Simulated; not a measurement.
A run: TaN with a change (strain tensor (xx, yy, zz, yz, xz, xy) = (+0.34, +0.94, −0.56, −0.79, −0.34, −0.82) %); PBE, no SOC, earlier PAW set.

Input:

Input:
```yaml
crystal:
  lattice:
    - [-0.0255052727, 2.2115610904, 2.1784373596]
    - [2.2082487173, -0.0354423919, 2.1883744789]
    - [2.1977595359, 2.2110090282, -0.0249532105]
  atoms:
    - { symbol: N, position: [0, 0, 0] }
    - { symbol: Ta, position: [0.5, 0.5, 0.5] }
basis: { ecutwfc: 420, ecutrho_ratio: 4, xc_grid: 2, fft_grid_basis: typed }
kpoints: { mp_grid: { grid: [23, 23, 23] } }
hamiltonian:
  xc: pbe
  dispersion: none
  pseudopotentials: { paw: { folder: ./paw }, kind: paw }
scf: { occupations: { method: fermi_dirac, width: 0.1 }, convergence: { dr2_threshold: 0.0000000002 } }
relax: { f_tol: 0.005, max_steps: 50 }
output: { forces: true, stress: true }
checkpoint: { write: state.ck, write_every: 1000 }
```

Output (explanatory and most iteration lines left out):

```
Relaxation: its limit of steps is 50 (relax.max_steps)
Pseudopotential: N, paw, valence charge 5
Pseudopotential: Ta, paw, valence charge 13
Crystal: 2 atoms, lattice volume = 21.688 Å³
Basis set: ecut = 420 eV, 413 PW (Γ), exchange–correlation on 48×48×48 points (8 copies of the dense FFT grid, shifted against one another)
Bands: 13, of which v1, the nominal top of the filled ones, is band 9 counted from 1 (8 counted from 0)
Symmetry: 2 space group operations
Space group: P-1 (ITA 2), of the structure as read, at distance tolerance 2.8e-5 Å
k-points: 6084 of 12167
Functional: x = pbe(κ = 0.804, μ = 0.2195149727645171), c = pbe(β = 0.06672455060314922)
SCF iter   1: F=—  HF=-10319.043124 eV  |F-HF|=—  |Δ(HF+E_count)|=         —  Δρ=5.31e-2  dr2=6.52e-1  ethr=3.10e-3  ⟨swp⟩=5.1  Hψ=823944  notcnv=0
SCF iter   2: F=—  HF=-10319.000366 eV  |F-HF|=—  |Δ(HF+E_count)|=   4.28e-2  Δρ=3.80e-2  dr2=3.74e-1  ethr=3.10e-3  ⟨swp⟩=1.0  Hψ=152100  notcnv=0  defer=2
SCF 1 converged in 7 iterations: F = -10318.920801 eV  dr2 = 1.73e-10
relax step   1: F+E_penalty+E_count = -10318.92080124 eV  Δ(F+E_penalty+E_count) = +0.000e0 eV  max|allowed force component| = 0.000e0 eV/Å  Δτ_max = 0.0000 Å  (7 SCF iters, accepted)
SCF converged after 7 iterations
Free energy (F): -10318.920801 eV
Internal energy: -10318.893949 eV  (E = F + TS)
E sigma→0 (E₀):  -10318.907375 eV
Entropy (-TS):   -0.026852 eV (-13.426 meV/atom)
Fermi energy:    21.128002 eV
--- Forces (eV/Å), atoms counted from 1 ---
  atom   1  N      0.00000000     0.00000000     0.00000000
  atom   2  Ta     0.00000000     0.00000000     0.00000000
--- Stress (GPa, compression-positive) ---
       -2.840715       0.940861       0.532144
        0.940861      -5.865101       1.039696
        0.532144       1.039696       2.403817
  P = ⅓ Tr σ = -2.1007 GPa (-21.007 kbar)
--- Relaxed structure (1 steps of the walk, 1 accepted, 0 SCFs on fresh bases) ---
  atoms:
    - { symbol: N, position: [0.0, 0.0, 0.0] }
    - { symbol: Ta, position: [0.5, 0.5000000000000002, 0.49999999999999994] }
```

Stability against distortions was not tested. All final runs are without spin polarisation. The cell was made from TaN in the rock salt structure (space group Fm-3m, No. 225) by this change: strain tensor (xx, yy, zz, yz, xz, xy) = (+0.34, +0.94, −0.56, −0.79, −0.34, −0.82) %. This is not the structure that TaN has at room temperature and ambient pressure.
